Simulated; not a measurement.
An input for (LaScO3)4/(KTaO3)4 cubic perovskite (001) superlattice on LaScO3 (LaScO3 held in this type, which need not be the stable form; untilted, as the cell's symmetry holds it, where a distortion can lie lower; ending in P4mm with a mean c/a of 1.02, so no longer cubic):

Input:
```yaml
crystal:
  lattice:
    - [4.07074073, 0.0, 0.0]
    - [0.0, 4.07074073, 0.0]
    - [0.0, 0.0, 32.226697443]
  atoms:
    - { symbol: La, position: [0.0, 0.0, 0.0] }
    - { symbol: O, position: [0.5, 0.5, 0.0] }
    - { symbol: Sc, position: [0.5, 0.5, 0.0631579] }
    - { symbol: O, position: [0.5, 0.0, 0.0631579] }
    - { symbol: O, position: [0.0, 0.5, 0.0631579] }
    - { symbol: La, position: [0.0, 0.0, 0.1263158] }
    - { symbol: O, position: [0.5, 0.5, 0.1263158] }
    - { symbol: Sc, position: [0.5, 0.5, 0.1894737] }
    - { symbol: O, position: [0.5, 0.0, 0.1894737] }
    - { symbol: O, position: [0.0, 0.5, 0.1894737] }
    - { symbol: La, position: [0.0, 0.0, 0.2526316] }
    - { symbol: O, position: [0.5, 0.5, 0.2526316] }
    - { symbol: Sc, position: [0.5, 0.5, 0.3157895] }
    - { symbol: O, position: [0.5, 0.0, 0.3157895] }
    - { symbol: O, position: [0.0, 0.5, 0.3157895] }
    - { symbol: La, position: [0.0, 0.0, 0.3789474] }
    - { symbol: O, position: [0.5, 0.5, 0.3789474] }
    - { symbol: Sc, position: [0.5, 0.5, 0.4421053] }
    - { symbol: O, position: [0.5, 0.0, 0.4421053] }
    - { symbol: O, position: [0.0, 0.5, 0.4421053] }
    - { symbol: K, position: [0.0, 0.0, 0.5046053] }
    - { symbol: O, position: [0.5, 0.5, 0.5046053] }
    - { symbol: Ta, position: [0.5, 0.5, 0.5664474] }
    - { symbol: O, position: [0.5, 0.0, 0.5664474] }
    - { symbol: O, position: [0.0, 0.5, 0.5664474] }
    - { symbol: K, position: [0.0, 0.0, 0.6282895] }
    - { symbol: O, position: [0.5, 0.5, 0.6282895] }
    - { symbol: Ta, position: [0.5, 0.5, 0.6901316] }
    - { symbol: O, position: [0.5, 0.0, 0.6901316] }
    - { symbol: O, position: [0.0, 0.5, 0.6901316] }
    - { symbol: K, position: [0.0, 0.0, 0.7519737] }
    - { symbol: O, position: [0.5, 0.5, 0.7519737] }
    - { symbol: Ta, position: [0.5, 0.5, 0.8138158] }
    - { symbol: O, position: [0.5, 0.0, 0.8138158] }
    - { symbol: O, position: [0.0, 0.5, 0.8138158] }
    - { symbol: K, position: [0.0, 0.0, 0.8756579] }
    - { symbol: O, position: [0.5, 0.5, 0.8756579] }
    - { symbol: Ta, position: [0.5, 0.5, 0.9375] }
    - { symbol: O, position: [0.5, 0.0, 0.9375] }
    - { symbol: O, position: [0.0, 0.5, 0.9375] }
basis:
  ecutwfc: 420
  ecutrho_ratio: 4
  xc_grid: 2
kpoints:
  mp_grid: { grid: [9, 9, 1] }
hamiltonian:
  xc: pbe
  dispersion: none
  pseudopotentials: { kind: paw }
scf:
  n_extra_bands: 42
  occupations: { method: fermi_dirac, width: 0.05 }
output:
  forces: true
  stress: true
  eigenstates:
    kpoints:
      - [0, 0, 0]
      - [0, 0, 0.5]
      - [0.5, 0.5, 0]
      - [0.5, 0, 0]
      - [0, 0.5, 0]
    e_range: [-4.0, 6.0]
    localisation: true
relax:
  f_tol: 0.02
  max_steps: 60
  cell: { fix: [a, b, angles], stress_tol: 0.08 }
```

Computed with PBE (plane waves to 420 eV, PAW). Scalar-relativistic, without spin–orbit coupling; the runs are not spin-polarised. Its k-point mesh 9×9×1, Fermi–Dirac width 0.05 eV.

Question: Write the closing report of this run, without the band table and long remarks, to eight decimals at most.

Answer: 
```
SCF converged after 5 iterations
Free energy (F): -93104.281006 eV
Harris-Foulkes:  -93104.281006 eV  (|F-HF|=2.47e-10)
Internal energy: -93104.281006 eV  (E = F + TS)
E sigma→0 (E₀):  -93104.281006 eV
Fermi energy:    9.869925 eV
--- Per-component energies (eV) ---
  E_band       = -1692.820482
  E_kinetic    = 8490.956021
  E_local      = -18964.842298  (includes V_loc(G=0)·N_el)
  E_nonlocal   = 1953.895746
  E_hartree    = 6910.539674
  E_xc         = -4173.496922
  E_vxc        = -4859.709851  (∫ρ·V_xc dr)
  E_paw        = -65989.556983  (= ΣΔE_a)
  E_vpaw       = -2134.260106  (= ΣTr[D̂ρ^β])
  E_aug_tail   = 0.059276  (compensation charges beyond the density's cutoff)
  E_ewald      = -21331.835519
  E_smearing   = 0.000000  (= −TS)
  E_closure    = 0.000000  (closes the sum)
  Σ components = -93104.281006   (vs F -93104.281006, Δ=0.00e0)
--- Forces (eV/Å), atoms counted from 1 ---
  atom   1  La    0.00000000     0.00000000     0.00056025
  atom   2  O      0.00000000    0.00000000    -0.00592654
  atom   3  Sc    0.00000000     0.00000000     0.00192108
  atom   4  O     0.00000000    0.00000000     0.00098262
  atom   5  O      0.00000000     0.00000000     0.00098262
  atom   6  La    0.00000000     0.00000000     0.00010944
  atom   7  O      0.00000000    0.00000000    -0.00886916
  atom   8  Sc    0.00000000     0.00000000     0.00543553
  atom   9  O     0.00000000    0.00000000     0.00206616
  atom  10  O      0.00000000     0.00000000     0.00206616
  atom  11  La    0.00000000     0.00000000     0.01180282
  atom  12  O      0.00000000    0.00000000    -0.01335788
  atom  13  Sc     0.00000000    0.00000000    -0.00797193
  atom  14  O     0.00000000    0.00000000    -0.00049000
  atom  15  O      0.00000000     0.00000000    -0.00049000
  atom  16  La     0.00000000    0.00000000    -0.01221302
  atom  17  O     0.00000000     0.00000000     0.01850879
  atom  18  Sc    0.00000000     0.00000000     0.01138058
  atom  19  O     0.00000000    0.00000000    -0.00423438
  atom  20  O      0.00000000     0.00000000    -0.00423438
  atom  21  K      0.00000000    0.00000000    -0.00114246
  atom  22  O     0.00000000     0.00000000     0.00547784
  atom  23  Ta     0.00000000    0.00000000    -0.00124505
  atom  24  O      0.00000000     0.00000000    -0.00183577
  atom  25  O     0.00000000    0.00000000    -0.00183577
  atom  26  K     0.00000000     0.00000000     0.00217367
  atom  27  O      0.00000000    0.00000000    -0.00004310
  atom  28  Ta    0.00000000     0.00000000     0.00012920
  atom  29  O      0.00000000     0.00000000    -0.00008939
  atom  30  O     0.00000000    0.00000000    -0.00008939
  atom  31  K     0.00000000     0.00000000     0.00113544
  atom  32  O      0.00000000    0.00000000    -0.00227230
  atom  33  Ta    0.00000000     0.00000000     0.00132704
  atom  34  O      0.00000000     0.00000000     0.00086265
  atom  35  O     0.00000000    0.00000000     0.00086265
  atom  36  K     0.00000000     0.00000000     0.00131625
  atom  37  O      0.00000000    0.00000000    -0.00473879
  atom  38  Ta    0.00000000     0.00000000     0.00086025
  atom  39  O     0.00000000    0.00000000     0.00053028
  atom  40  O      0.00000000     0.00000000     0.00053028
  max |Σ_I F_I| component: 5.77e-5 eV/Å
--- Stress (GPa, compression-positive) ---
       -3.431065       0.000000      0.000000
        0.000000      -3.431065      0.000000
       0.000000      0.000000      -0.011656
  P = ⅓ Tr σ = -2.2913 GPa (-22.913 kbar)
--- Relaxed structure (15 steps of the walk, 14 accepted, 2 SCFs on fresh bases) ---
  F+E_penalty+E_count = -93104.28100620 eV   max|allowed force component| = 1.851e-2 eV/Å   (the final SCF, on the basis selected at the relaxed cell)
  cell:  # Å, volume = 552.5555 Å³
    - [4.07074073, 0.0, 0.0]
    - [0.0, 4.07074073, 0.0]
    - [0.0, 0.0, 33.34486797]
  atoms:
    - { symbol: La, position: [0.0, 0.0, 0.00447366] }
    - { symbol: O, position: [0.50000000, 0.50000000, -0.00863134] }
    - { symbol: Sc, position: [0.50000000, 0.50000000, 0.06035572] }
    - { symbol: O, position: [0.50000000, 0.0, 0.04778362] }
    - { symbol: O, position: [0.0, 0.50000000, 0.04778362] }
    - { symbol: La, position: [0.0, 0.0, 0.13644732] }
    - { symbol: O, position: [0.50000000, 0.50000000, 0.11999028] }
    - { symbol: Sc, position: [0.50000000, 0.50000000, 0.19034676] }
    - { symbol: O, position: [0.50000000, 0.0, 0.17877787] }
    - { symbol: O, position: [0.0, 0.50000000, 0.17877787] }
    - { symbol: La, position: [0.0, 0.0, 0.26673560] }
    - { symbol: O, position: [0.50000000, 0.50000000, 0.25013105] }
    - { symbol: Sc, position: [0.50000000, 0.50000000, 0.32063167] }
    - { symbol: O, position: [0.50000000, 0.0, 0.30907054] }
    - { symbol: O, position: [0.0, 0.50000000, 0.30907054] }
    - { symbol: La, position: [0.0, 0.0, 0.39648665] }
    - { symbol: O, position: [0.50000000, 0.50000000, 0.38033708] }
    - { symbol: Sc, position: [0.50000000, 0.50000000, 0.45027307] }
    - { symbol: O, position: [0.50000000, 0.0, 0.43839287] }
    - { symbol: O, position: [0.0, 0.50000000, 0.43839287] }
    - { symbol: K, position: [0.0, 0.0, 0.51218239] }
    - { symbol: O, position: [0.50000000, 0.50000000, 0.51241776] }
    - { symbol: Ta, position: [0.50000000, 0.50000000, 0.57061493] }
    - { symbol: O, position: [0.50000000, 0.0, 0.57215156] }
    - { symbol: O, position: [0.0, 0.50000000, 0.57215156] }
    - { symbol: K, position: [0.0, 0.0, 0.63192143] }
    - { symbol: O, position: [0.50000000, 0.50000000, 0.63285353] }
    - { symbol: Ta, position: [0.50000000, 0.50000000, 0.69136467] }
    - { symbol: O, position: [0.50000000, 0.0, 0.69287887] }
    - { symbol: O, position: [0.0, 0.50000000, 0.69287887] }
    - { symbol: K, position: [0.0, 0.0, 0.75213328] }
    - { symbol: O, position: [0.50000000, 0.50000000, 0.75332848] }
    - { symbol: Ta, position: [0.50000000, 0.50000000, 0.81193978] }
    - { symbol: O, position: [0.50000000, 0.0, 0.81341478] }
    - { symbol: O, position: [0.0, 0.50000000, 0.81341478] }
    - { symbol: K, position: [0.0, 0.0, 0.87202531] }
    - { symbol: O, position: [0.50000000, 0.50000000, 0.87377685] }
    - { symbol: Ta, position: [0.50000000, 0.50000000, 0.93335770] }
    - { symbol: O, position: [0.50000000, 0.0, 0.93583608] }
    - { symbol: O, position: [0.0, 0.50000000, 0.93583608] }
```

Cost: about 100 core-minutes (a rough figure).
